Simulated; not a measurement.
Starting geometry of a relaxation of a model of amorphous Si33N50 on fcc Al (111), as a machine-learned potential (CHGNet) left it. It is a model cell: composition and starting density were chosen by hand.

```
CELL_PARAMETERS angstrom
      8.57429     0.00000     0.00000
      0.00000     9.90074     0.00000
      0.00000     0.00000    20.99619
ATOMIC_POSITIONS crystal
  Al 0.97626 0.16237 0.99610
  Al 0.15368 0.43669 0.97605
  Al 0.00271 0.68098 0.02054
  Al 0.20628 0.92522 0.99296
  Al 0.33420 0.19995 0.98294
  Al 0.52281 0.43201 0.91419
  Al 0.38798 0.67688 0.01214
  Al 0.53880 0.96485 0.95662
  Al 0.67931 0.18006 0.01746
  Al 0.80264 0.41597 0.01948
  Al 0.67209 0.68710 0.98870
  Al 0.86322 0.92744 0.00076
  Al 0.17500 0.08059 0.13455
  Al 0.02127 0.31898 0.11833
  Al 0.19270 0.55462 0.11389
  Al 0.01436 0.84601 0.11980
  Al 0.51634 0.09127 0.11475
  Al 0.34436 0.31608 0.12896
  Al 0.53099 0.59850 0.11880
  Al 0.36154 0.85251 0.13947
  Al 0.83288 0.08357 0.12150
  Al 0.66491 0.34840 0.12723
  Al 0.86833 0.59431 0.13760
  Al 0.68309 0.83754 0.12895
  Al 0.97861 0.99407 0.22944
  Al 0.17561 0.24555 0.24080
  Al 0.00900 0.48573 0.24476
  Al 0.14638 0.71257 0.21434
  Al 0.32010 0.99448 0.24826
  Al 0.50338 0.25696 0.24337
  Al 0.35910 0.50118 0.22201
  Al 0.52078 0.74011 0.24349
  Al 0.64497 0.00234 0.23768
  Al 0.83349 0.25140 0.22733
  Al 0.68359 0.50045 0.23754
  Al 0.84430 0.74896 0.24592
  Al 0.89445 0.12618 0.33631
  Al 0.07294 0.34449 0.35084
  Al 0.93872 0.63843 0.37936
  Al 0.08438 0.94926 0.37406
  Al 0.26794 0.15886 0.41384
  Al 0.41098 0.42767 0.34533
  Al 0.22160 0.72453 0.33835
  Al 0.45754 0.92430 0.37417
  Al 0.59532 0.14338 0.35443
  Al 0.76249 0.37276 0.34908
  Al 0.59098 0.63146 0.36816
  Al 0.73826 0.87060 0.35311
  Si 0.64694 0.68715 0.74525
  Si 0.11052 0.42625 0.60919
  Si 0.75650 0.27243 0.88228
  Si 0.00574 0.63819 0.70405
  Si 0.35756 0.22603 0.68506
  Si 0.85264 0.97822 0.79452
  Si 0.22030 0.37214 0.85625
  Si 0.89166 0.54656 0.88903
  Si 0.72374 0.45442 0.76497
  Si 0.09023 0.82787 0.48395
  Si 0.09345 0.21969 0.74569
  Si 0.46367 0.14624 0.50933
  Si 0.07162 0.11086 0.87818
  Si 0.81760 0.26196 0.71796
  Si 0.38956 0.65576 0.54603
  Si 0.51928 0.79601 0.62416
  Si 0.09491 0.12203 0.52047
  Si 0.93055 0.41668 0.48769
  Si 0.36471 0.53950 0.68889
  Si 0.42502 0.73289 0.88434
  Si 0.26693 0.39143 0.48637
  Si 0.04133 0.72592 0.58927
  Si 0.66496 0.14877 0.79703
  Si 0.74525 0.69860 0.50313
  Si 0.19117 0.98091 0.64561
  Si 0.06633 0.80121 0.87749
  Si 0.74398 0.82175 0.85950
  Si 0.59878 0.43543 0.48242
  Si 0.83216 0.90719 0.68863
  Si 0.21531 0.57245 0.80990
  Si 0.49212 0.08255 0.61803
  Si 0.76112 0.10556 0.63503
  Si 0.76782 0.16953 0.53063
  N  0.23834 0.71630 0.85405
  N  0.70879 0.85682 0.94066
  N  0.54099 0.53607 0.73597
  N  0.74715 0.71412 0.41773
  N  0.74699 0.44618 0.85001
  N  0.19570 0.60403 0.73239
  N  0.59705 0.44695 0.39940
  N  0.11659 0.00189 0.45886
  N  0.21098 0.74433 0.53888
  N  0.76408 0.51682 0.51312
  N  0.19838 0.59128 0.02044
  N  0.20653 0.92432 0.07988
  N  0.17236 0.09362 0.95373
  N  0.83091 0.59799 0.74181
  N  0.38701 0.61810 0.34737
  N  0.04794 0.95784 0.84062
  N  0.41640 0.50359 0.50575
  N  0.10821 0.45521 0.52545
  N  0.46099 0.07519 0.43023
  N  0.40793 0.64875 0.62848
  N  0.16023 0.22073 0.82432
  N  0.38605 0.92858 0.63467
  N  0.27565 0.21918 0.50986
  N  0.28819 0.39424 0.65038
  N  0.93758 0.23777 0.50322
  N  0.56875 0.75239 0.54195
  N  0.48975 0.09521 0.01397
  N  0.08648 0.02330 0.58328
  N  0.06787 0.46788 0.89533
  N  0.66401 0.80012 0.68204
  N  0.91991 0.77308 0.52752
  N  0.94064 0.45476 0.40576
  N  0.03923 0.65495 0.29526
  N  0.90060 0.70719 0.85930
  N  0.25969 0.35463 0.40381
  N  0.91392 0.19214 0.90942
  N  0.84598 0.57585 0.97195
  N  0.08668 0.75793 0.40945
  N  0.27032 0.91176 0.33019
  N  0.32551 0.35157 0.93039
  N  0.04358 0.82311 0.96056
  N  0.01951 0.81467 0.66491
  N  0.00958 0.33902 0.02418
  N  0.50164 0.60774 0.93666
  N  0.01709 0.57336 0.62816
  N  0.37714 0.84170 0.95224
  N  0.60879 0.27001 0.50731
  N  0.57483 0.75537 0.82360
  N  0.19889 0.10389 0.70399
  N  0.66244 0.32463 0.95653
```

Method: PBE, scalar-relativistic without spin-orbit coupling (plane waves to 420 eV, PAW). Sampling: a 2×2×1 Γ-centred mesh; Fermi-Dirac width 0.1 eV; no spin polarisation. The cell may change along c alone.

Cut-offs for bonds: Al-Al 2.66 Å, Al-Si 2.55 Å, Al-N 2.36 Å, Si-Si 2.60 Å, Si-N 2.26 Å, N-N 1.70 Å. Two cations that share two anions don't count as bonded, nor two that share one unless they lie closer than Al-Al 2.59 Å, Al-Si 2.48 Å, Si-Si 2.38 Å.

### Question
What does the relaxation do?

### Answer
The energy falls by 40 meV/atom in 20 steps, and the largest force component goes from 1.46 to 0.019 eV/Å. Self-consistency was reached. The volume changes by +0.4 %, to 1790.0 Å³ (the energy change holds a step of up to some meV/atom where a fresh plane-wave basis is taken at the new cell). Stress components of up to 2.1 GPa stay. Mean coordination at one set of cut-offs (metal atoms count anions alone where O, N, F or Cl are present; crystal and film together): Al 1.58 to 1.56, Si 3.82 to 3.85, N 3.48 to 3.48.

### Question
How do the atoms move (Å, apart from the cell's own change and a common shift)?

### Answer

```json
[
 {"atom": "Al48", "dx": "-0.01", "dy": "0.70", "dz": "1.50"},
 {"atom": "Al17", "dx": "0.27", "dy": "0.02", "dz": "0.94"},
 {"atom": "Al45", "dx": "0.03", "dy": "0.38", "dz": "0.78"},
 {"atom": "Al8", "dx": "0.25", "dy": "-0.45", "dz": "0.66"},
 {"atom": "Al18", "dx": "0.38", "dy": "-0.06", "dz": "-0.66"},
 {"atom": "Al33", "dx": "0.08", "dy": "-0.33", "dz": "0.67"},
 {"atom": "Al30", "dx": "-0.22", "dy": "-0.27", "dz": "0.64"},
 {"atom": "Al31", "dx": "-0.06", "dy": "-0.57", "dz": "-0.25"},
 {"atom": "Al47", "dx": "-0.06", "dy": "0.55", "dz": "0.19"},
 {"atom": "N96", "dx": "0.15", "dy": "0.26", "dz": "-0.48"},
 {"atom": "Al41", "dx": "-0.08", "dy": "0.38", "dz": "-0.39"},
 {"atom": "N85", "dx": "-0.10", "dy": "0.33", "dz": "0.42"},
 {"atom": "Al36", "dx": "-0.08", "dy": "-0.28", "dz": "0.46"},
 {"atom": "Al24", "dx": "0.13", "dy": "0.06", "dz": "-0.48"},
 {"atom": "Al39", "dx": "-0.35", "dy": "0.20", "dz": "0.22"},
 {"atom": "N128", "dx": "-0.16", "dy": "-0.06", "dz": "-0.43"},
 {"atom": "N88", "dx": "-0.12", "dy": "0.44", "dz": "0.05"},
 {"atom": "Si81", "dx": "-0.16", "dy": "-0.22", "dz": "-0.35"},
 {"atom": "N116", "dx": "-0.08", "dy": "0.43", "dz": "-0.02"},
 {"atom": "N108", "dx": "0.14", "dy": "-0.08", "dz": "-0.41"},
 {"atom": "N110", "dx": "0.17", "dy": "0.03", "dz": "-0.39"},
 {"atom": "N114", "dx": "0.15", "dy": "0.00", "dz": "-0.38"},
 {"atom": "Al13", "dx": "0.37", "dy": "0.06", "dz": "-0.13"},
 {"atom": "Al26", "dx": "-0.25", "dy": "-0.20", "dz": "0.23"},
 {"atom": "Al32", "dx": "-0.21", "dy": "-0.33", "dz": "-0.01"},
 {"atom": "Al46", "dx": "-0.14", "dy": "0.36", "dz": "0.06"},
 {"atom": "Al34", "dx": "-0.25", "dy": "-0.29", "dz": "-0.04"},
 {"atom": "N104", "dx": "-0.24", "dy": "0.09", "dz": "-0.26"},
 {"atom": "Si55", "dx": "0.26", "dy": "-0.20", "dz": "-0.16"},
 {"atom": "N101", "dx": "-0.24", "dy": "0.15", "dz": "0.20"},
 {"atom": "Al38", "dx": "-0.10", "dy": "0.32", "dz": "0.10"},
 {"atom": "Al9", "dx": "-0.24", "dy": "0.16", "dz": "0.18"},
 {"atom": "Al21", "dx": "0.24", "dy": "0.04", "dz": "-0.23"},
 {"atom": "Si53", "dx": "-0.28", "dy": "0.19", "dz": "-0.01"},
 {"atom": "Al22", "dx": "0.33", "dy": "0.03", "dz": "-0.08"},
 {"atom": "N100", "dx": "-0.32", "dy": "0.07", "dz": "-0.10"},
 {"atom": "N89", "dx": "-0.30", "dy": "-0.14", "dz": "0.07"},
 {"atom": "Al14", "dx": "0.25", "dy": "0.04", "dz": "-0.19"},
 {"atom": "Al10", "dx": "0.27", "dy": "-0.06", "dz": "-0.13"},
 {"atom": "Si50", "dx": "-0.24", "dy": "-0.16", "dz": "0.11"},
 {"atom": "Si72", "dx": "-0.06", "dy": "-0.03", "dz": "0.29"},
 {"atom": "N87", "dx": "-0.15", "dy": "-0.16", "dz": "0.20"},
 {"atom": "Al42", "dx": "0.00", "dy": "0.29", "dz": "0.03"},
 {"atom": "Al28", "dx": "0.13", "dy": "-0.02", "dz": "-0.26"},
 {"atom": "N124", "dx": "0.22", "dy": "-0.05", "dz": "-0.19"},
 {"atom": "Si60", "dx": "-0.28", "dy": "0.02", "dz": "-0.09"},
 {"atom": "Al20", "dx": "0.20", "dy": "-0.12", "dz": "-0.17"},
 {"atom": "Al2", "dx": "0.17", "dy": "-0.03", "dz": "-0.23"},
 {"atom": "Al15", "dx": "0.21", "dy": "-0.06", "dz": "-0.17"},
 {"atom": "N121", "dx": "0.19", "dy": "-0.07", "dz": "-0.19"},
 {"atom": "N109", "dx": "-0.14", "dy": "0.23", "dz": "0.03"},
 {"atom": "Al3", "dx": "0.15", "dy": "-0.09", "dz": "-0.20"},
 {"atom": "N107", "dx": "-0.06", "dy": "-0.04", "dz": "0.25"},
 {"atom": "N118", "dx": "0.19", "dy": "-0.10", "dz": "-0.15"},
 {"atom": "N131", "dx": "0.24", "dy": "-0.09", "dz": "-0.01"},
 {"atom": "Si69", "dx": "-0.19", "dy": "0.17", "dz": "-0.01"},
 {"atom": "Al11", "dx": "0.21", "dy": "-0.14", "dz": "-0.03"},
 {"atom": "N113", "dx": "-0.20", "dy": "0.13", "dz": "0.04"},
 {"atom": "Si64", "dx": "-0.16", "dy": "0.09", "dz": "0.16"},
 {"atom": "N127", "dx": "0.17", "dy": "-0.14", "dz": "0.08"},
 {"atom": "Al12", "dx": "0.17", "dy": "-0.14", "dz": "-0.08"},
 {"atom": "N106", "dx": "-0.17", "dy": "0.01", "dz": "-0.16"},
 {"atom": "Si78", "dx": "-0.02", "dy": "-0.07", "dz": "0.22"},
 {"atom": "Al27", "dx": "0.13", "dy": "-0.12", "dz": "-0.16"},
 {"atom": "Al4", "dx": "0.22", "dy": "0.00", "dz": "-0.07"},
 {"atom": "Al6", "dx": "0.22", "dy": "-0.06", "dz": "0.04"},
 {"atom": "Al37", "dx": "-0.17", "dy": "0.11", "dz": "0.08"},
 {"atom": "Si71", "dx": "-0.15", "dy": "-0.16", "dz": "-0.01"},
 {"atom": "N83", "dx": "0.17", "dy": "-0.12", "dz": "-0.02"},
 {"atom": "Al35", "dx": "0.06", "dy": "-0.13", "dz": "-0.15"},
 {"atom": "N99", "dx": "-0.19", "dy": "0.06", "dz": "0.02"},
 {"atom": "Si79", "dx": "-0.14", "dy": "0.14", "dz": "0.02"},
 {"atom": "Al1", "dx": "0.16", "dy": "-0.02", "dz": "-0.12"},
 {"atom": "Al44", "dx": "-0.11", "dy": "0.12", "dz": "-0.12"},
 {"atom": "N115", "dx": "0.17", "dy": "-0.07", "dz": "-0.08"},
 {"atom": "Al16", "dx": "0.12", "dy": "0.06", "dz": "-0.14"},
 {"atom": "Al23", "dx": "0.06", "dy": "0.06", "dz": "-0.18"},
 {"atom": "N117", "dx": "0.08", "dy": "-0.16", "dz": "-0.06"},
 {"atom": "Si63", "dx": "-0.07", "dy": "-0.01", "dz": "0.18"},
 {"atom": "Si65", "dx": "-0.15", "dy": "0.04", "dz": "-0.11"},
 {"atom": "N111", "dx": "-0.12", "dy": "0.10", "dz": "0.11"},
 {"atom": "Al7", "dx": "0.11", "dy": "-0.13", "dz": "-0.07"},
 {"atom": "Si51", "dx": "0.04", "dy": "-0.17", "dz": "-0.05"},
 {"atom": "Si62", "dx": "-0.04", "dy": "-0.16", "dz": "0.08"},
 {"atom": "N120", "dx": "-0.16", "dy": "0.00", "dz": "-0.09"},
 {"atom": "N91", "dx": "-0.14", "dy": "-0.05", "dz": "0.10"},
 {"atom": "N98", "dx": "-0.09", "dy": "0.00", "dz": "0.15"},
 {"atom": "N112", "dx": "-0.03", "dy": "-0.06", "dz": "0.16"},
 {"atom": "Si80", "dx": "-0.08", "dy": "0.04", "dz": "-0.15"},
 {"atom": "Al19", "dx": "0.16", "dy": "0.00", "dz": "-0.06"},
 {"atom": "N125", "dx": "0.16", "dy": "-0.06", "dz": "-0.01"},
 {"atom": "N92", "dx": "0.10", "dy": "-0.09", "dz": "-0.11"},
 {"atom": "Si73", "dx": "-0.16", "dy": "0.03", "dz": "-0.04"},
 {"atom": "N93", "dx": "0.16", "dy": "-0.03", "dz": "-0.02"},
 {"atom": "N103", "dx": "-0.08", "dy": "0.14", "dz": "-0.01"},
 {"atom": "Si61", "dx": "0.12", "dy": "-0.11", "dz": "-0.03"},
 {"atom": "Si76", "dx": "-0.14", "dy": "0.09", "dz": "-0.01"},
 {"atom": "N102", "dx": "0.08", "dy": "-0.14", "dz": "-0.03"},
 {"atom": "Si56", "dx": "0.06", "dy": "-0.08", "dz": "-0.13"},
 {"atom": "N122", "dx": "0.16", "dy": "0.02", "dz": "-0.03"},
 {"atom": "Si57", "dx": "-0.02", "dy": "0.01", "dz": "-0.16"},
 {"atom": "Si68", "dx": "0.13", "dy": "-0.03", "dz": "0.07"},
 {"atom": "Al5", "dx": "0.12", "dy": "-0.03", "dz": "-0.09"},
 {"atom": "N82", "dx": "0.13", "dy": "-0.01", "dz": "0.08"},
 {"atom": "Si75", "dx": "0.11", "dy": "-0.10", "dz": "-0.02"},
 {"atom": "Al25", "dx": "-0.10", "dy": "-0.09", "dz": "-0.06"},
 {"atom": "N105", "dx": "-0.02", "dy": "0.08", "dz": "-0.12"},
 {"atom": "Si67", "dx": "-0.13", "dy": "-0.02", "dz": "0.05"},
 {"atom": "Si66", "dx": "-0.14", "dy": "0.03", "dz": "0.03"},
 {"atom": "N95", "dx": "-0.08", "dy": "0.11", "dz": "0.01"},
 {"atom": "Si58", "dx": "-0.10", "dy": "-0.09", "dz": "0.01"},
 {"atom": "N94", "dx": "0.10", "dy": "-0.04", "dz": "-0.08"},
 {"atom": "Al43", "dx": "-0.11", "dy": "-0.01", "dz": "-0.06"},
 {"atom": "N86", "dx": "0.01", "dy": "-0.10", "dz": "-0.06"},
 {"atom": "Si49", "dx": "-0.09", "dy": "0.05", "dz": "0.06"},
 {"atom": "Al29", "dx": "-0.06", "dy": "-0.10", "dz": "-0.04"},
 {"atom": "N130", "dx": "-0.09", "dy": "0.03", "dz": "-0.07"},
 {"atom": "N126", "dx": "0.03", "dy": "0.02", "dz": "0.12"},
 {"atom": "Al40", "dx": "-0.11", "dy": "0.05", "dz": "0.01"},
 {"atom": "N129", "dx": "0.07", "dy": "-0.07", "dz": "0.06"},
 {"atom": "Si70", "dx": "0.05", "dy": "-0.05", "dz": "0.07"},
 {"atom": "N97", "dx": "-0.04", "dy": "-0.06", "dz": "-0.07"},
 {"atom": "Si52", "dx": "-0.01", "dy": "0.07", "dz": "0.07"},
 {"atom": "Si74", "dx": "0.10", "dy": "0.00", "dz": "0.00"},
 {"atom": "Si77", "dx": "-0.05", "dy": "0.05", "dz": "-0.06"},
 {"atom": "N119", "dx": "-0.07", "dy": "-0.04", "dz": "-0.05"},
 {"atom": "N123", "dx": "-0.02", "dy": "0.08", "dz": "0.04"},
 {"atom": "N84", "dx": "-0.07", "dy": "0.01", "dz": "0.02"},
 {"atom": "Si54", "dx": "0.01", "dy": "-0.06", "dz": "0.01"},
 {"atom": "Si59", "dx": "-0.02", "dy": "0.05", "dz": "-0.01"},
 {"atom": "N90", "dx": "-0.03", "dy": "0.01", "dz": "0.03"}
]
```
